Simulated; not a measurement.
```
CELL_PARAMETERS angstrom
      4.61634     0.00000     0.00000
      2.30817     3.99786     0.00000
      2.30817    -1.33262     3.68153
ATOMIC_POSITIONS crystal
  Mg 0.49872 0.25064 0.75192
  Mg 0.50128 0.74936 0.24808
  Ge 0.00000 0.00000 0.00000
```

No spin polarisation.

The values are results of plane-wave PAW DFT at the PBE level (unnamed code 420 eV), no SOC, not measurements. Settings: 9×9×9 k-points, 0.05 eV Fermi–Dirac smearing.

What valence-band top at Γ (three highest levels, from the VBM) does the calculation give?

0.00, -0.11, -0.11 eV.

Predict the mean in-plane stress (compression positive).

-1.8 GPa.

What band gap does the calculation give?

0.08 eV.

What gap character does the calculation give?

Indirect, Γ → F.

The cells carry an imposed strain or load. Stability against distortions was not tested. The cell was made from Mg2Ge in the anti-fluorite structure (space group Fm-3m, No. 225) by this change: biaxial strain +1.67 %, plane normal [111], relaxed out of plane. A zero or small gap of Mg2Ge can be the functional's error rather than a property of the material.
